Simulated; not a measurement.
BaAl₄ (I4/mmm, No. 139), treated with r²SCAN+SOC (PAW).

The input as run:

Input:
```yaml
crystal:
  lattice:
    - [-2.265, 2.265, 5.55]
    - [2.265, -2.265, 5.55]
    - [2.265, 2.265, -5.55]
  atoms:
    - { symbol: Ba, position: [0.0, 0.0, 0.0] }
    - { symbol: Al, position: [0.75, 0.25, 0.5] }
    - { symbol: Al, position: [0.25, 0.75, 0.5] }
    - { symbol: Al, position: [0.38, 0.38, 0.0] }
    - { symbol: Al, position: [0.62, 0.62, 0.0] }
basis:
  ecutwfc: 560
  ecutrho_ratio: 4
  xc_grid: 3
kpoints:
  mp_grid: { grid: [18, 18, 18] }
hamiltonian:
  xc: r2scan
  dispersion: none
  pseudopotentials: { kind: paw }
scf:
  occupations: { method: fermi_dirac, width: 0.05 }
  convergence: { dr2_threshold: 0.0000000005 }
output:
  forces: true
  stress: true
  eigenvalues: true
magnetization:
  noncollinear: true
  spin_orbit: true
```

Excerpt of the program's output:

```
Crystal: 5 atoms, lattice volume = 113.891 Å³
Basis set: ecut = 560 eV, 3429 PW (Γ), FFT grids on a1+a3, a2+a3, a3, exchange–correlation on 108×108×150 points (27 copies of the dense FFT grid, shifted against one another)
Bands: 32, of which v1, the nominal top of the filled ones, is band 22 counted from 1 (21 counted from 0)
Symmetry: 16 space group operations + 16 with time reversal
k-points: 480 of 5832
Initial density: superposition of atomic densities (chi_scale 0.1, normalization cell, long waves kept (reshape's long-wave potential 0.00 eV rms))
Functional: x = r2scan, c = r2scan; τ floored in thin density (d = 2e-4 eV/Å³)
spin=Noncollinear: Kerker preconditioning applied to the charge; magnetization (m_x, m_y, m_z) channels mix plain (no charge-response kernel on spin).
SCF 1 converged in 10 iterations: F = -8113.451798 eV  dr2 = 4.86e-11
SCF converged after 10 iterations
Free energy (F): -8113.451798 eV
Internal energy: -8113.441927 eV  (E = F + TS)
E sigma→0 (E₀):  -8113.446862 eV
Fermi energy:    7.683187 eV
--- Forces (eV/Å), atoms counted from 1 ---
  atom   1  Ba     0.00000000     0.00000000     0.00000000
  atom   2  Al     0.00000000    -0.00000000     0.00000000
  atom   3  Al     0.00000000    -0.00000000     0.00000000
  atom   4  Al    -0.00000000     0.00000000     0.12136346
  atom   5  Al    -0.00000000    -0.00000000    -0.12136346
--- Stress (GPa, compression-positive) ---
        1.876681       0.000000      -0.000000
        0.000000       1.876681       0.000000
        0.000000      -0.000000       3.067597
  P = ⅓ Tr σ = 2.2737 GPa (22.737 kbar)
```

The PAW data were made under PBE.

Note: cell and atoms aren't relaxed at this level (largest force 0.12 eV/Å, pressure 2.3 GPa).

The program is an electronic-structure code.
